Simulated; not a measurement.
```xyz
48
Lattice="3.8893 0.0000 0.0000 -1.9447 3.3683 0.0000 0.0000 0.0000 76.5121" Properties=species:S:1:pos:R:3 pbc="T T T"
Al     0.0000     0.0000     0.0060
P      0.0000     0.0000     2.3984
Al     0.0000     4.4910     3.1913
P      0.0000     4.4910     5.5774
Al     0.0000     2.2455     6.3723
P      0.0000     2.2455     8.7584
Al     0.0000     0.0000     9.5588
P      0.0000     0.0000    11.9512
Al     0.0000     2.2455    12.7491
P      0.0000     2.2455    15.1408
Al     0.0000     0.0000    15.9392
P      0.0000     0.0000    18.3311
Al     0.0000     2.2455    19.1295
P      0.0000     2.2455    21.5214
Al     0.0000     0.0000    22.3198
P      0.0000     0.0000    24.7116
Al     0.0000     2.2455    25.5101
P      0.0000     2.2455    27.9024
Al     0.0000     0.0000    28.6953
P      0.0000     0.0000    31.0814
Al     0.0000     4.4910    31.8764
P      0.0000     4.4910    34.2624
Al     0.0000     2.2455    35.0628
P      0.0000     2.2455    37.4552
Al     0.0000     4.4910    38.2531
P      0.0000     4.4910    40.6448
Al     0.0000     2.2455    41.4432
P      0.0000     2.2455    43.8351
Al     0.0000     4.4910    44.6336
P      0.0000     4.4910    47.0254
Al     0.0000     2.2455    47.8239
P      0.0000     2.2455    50.2156
Al     0.0000     4.4910    51.0141
P      0.0000     4.4910    53.4065
Al     0.0000     2.2455    54.1993
P      0.0000     2.2455    56.5854
Al     0.0000     0.0000    57.3804
P      0.0000     0.0000    59.7665
Al     0.0000     4.4910    60.5668
P      0.0000     4.4910    62.9592
Al     0.0000     0.0000    63.7571
P      0.0000     0.0000    66.1489
Al     0.0000     4.4910    66.9473
P      0.0000     4.4910    69.3391
Al     0.0000     0.0000    70.1376
P      0.0000     0.0000    72.5295
Al     0.0000     4.4910    73.3279
P      0.0000     4.4910    75.7197
```

Calculation: PBE (plane waves to 420 eV, PAW). Scalar-relativistic, without spin–orbit coupling; PBE gaps are too small against experiment. Its k-point mesh 9×9×1, Fermi–Dirac width 0.01 eV.

Problem. Which polytype is this, and how does it compare with the cubic form?

Solution. AlP 24R (hcchhhhh), stacking ACBABABABACBCBCBCBACACAC, hexagonality 75 %, space group R3m (a stacking that need not occur in nature); +2.8 meV/atom against 3C, layer spacing over a = 0.8197 (ideal 0.8165).
